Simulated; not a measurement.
(SrTiO3)7/(SrZrO3)1 cubic perovskite (001) superlattice on SrZrO3 (SrZrO3 held in this type, which need not be the stable form; untilted and non-polar, as the cell's symmetry holds it, where a distortion can lie lower)

A (001) superlattice of 7 unit cells of SrTiO3 and 1 of SrZrO3 (both in the cubic perovskite type), in-plane lattice that of SrZrO3; the cell holds Sr8O24Ti7Zr1 (SrZrO3 held in this type, which need not be the stable form; untilted and non-polar, as the cell's symmetry holds it, where a distortion can lie lower).

Calculation: PBE (plane waves to 420 eV, PAW). Scalar-relativistic, without spin–orbit coupling; the runs are not spin-polarised; PBE gaps are too small against experiment. Its k-point mesh 6×6×1, Fermi–Dirac width 0.01 eV.

- period = 30.89 Å
- in-plane lattice vector = 4.172 Å
- strain of bulk SrTiO3 held on this lattice, in plane and along the normal = +5.98 %, then -3.04 %
- PBE gap of the superlattice over the mesh and listed points off it = 1.62 eV

```xyz
40
Lattice="4.1721 0.0000 0.0000 0.0000 4.1721 0.0000 0.0000 0.0000 30.8902" Properties=species:S:1:pos:R:3 pbc="T T T"
Sr     0.0000     0.0000     0.0249
O      2.0860     2.0860    -0.0098
Ti     2.0860     2.0860     1.8792
O      2.0860     0.0000     1.8828
O      0.0000     2.0860     1.8828
Sr     0.0000     0.0000     3.8171
O      2.0860     2.0860     3.8010
Ti     2.0860     2.0860     5.7053
O      2.0860     0.0000     5.7074
O      0.0000     2.0860     5.7074
Sr     0.0000     0.0000     7.6230
O      2.0860     2.0860     7.6173
Ti     2.0860     2.0860     9.5244
O      2.0860     0.0000     9.5252
O      0.0000     2.0860     9.5252
Sr     0.0000     0.0000    11.4350
O      2.0860     2.0860    11.4337
Ti     2.0860     2.0860    13.3419
O      2.0860     0.0000    13.3419
O      0.0000     2.0860    13.3419
Sr     0.0000     0.0000    15.2488
O      2.0860     2.0860    15.2501
Ti     2.0860     2.0860    17.1594
O      2.0860     0.0000    17.1586
O      0.0000     2.0860    17.1586
Sr     0.0000     0.0000    19.0608
O      2.0860     2.0860    19.0665
Ti     2.0860     2.0860    20.9785
O      2.0860     0.0000    20.9764
O      0.0000     2.0860    20.9764
Sr     0.0000     0.0000    22.8668
O      2.0860     2.0860    22.8828
Ti     2.0860     2.0860    24.8046
O      2.0860     0.0000    24.8010
O      0.0000     2.0860    24.8010
Sr     0.0000     0.0000    26.6590
O      2.0860     2.0860    26.6936
Zr     2.0860     2.0860    28.7870
O      2.0860     0.0000    28.7870
O      0.0000     2.0860    28.7870
```
